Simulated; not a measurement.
The parent structure is LiNbO2 (space group P6_3/mmc, No. 194; a = 2.8921 Å, c = 10.3926 Å).

It is then changed as follows: a hydrostatic pressure of 0.7 GPa.

Levels (PAW): PBEsol (420 eV, no SOC); PBEsol+SOC (420 eV, with spin-orbit coupling).

The geometry is relaxed with PBEsol.

- PBEsol pressure = 0.68 GPa
- PBEsol lowest conduction level above the VBM at special points = Γ 1.67 eV; A 1.71 eV; K 2.15 eV; H 2.16 eV
- PBEsol gap character = direct at Γ

Q: How does going to PBEsol+SOC change the pressure, lowest conduction level above the VBM at special points and gap character?

A: The pressure is still 0.68 GPa; the lowest conduction level above the VBM at special points goes from Γ 1.67 eV; A 1.71 eV; K 2.15 eV; H 2.16 eV to Γ 1.61 eV; A 1.66 eV; K 2.15 eV; H 2.15 eV; the gap character stays direct at Γ.

Single points use the geometry relaxed with PBEsol. Differences between runs with and without spin-orbit coupling are approximate. Load acts through the strain it causes; cell and atoms are relaxed under it. No phonon test of stability was made.
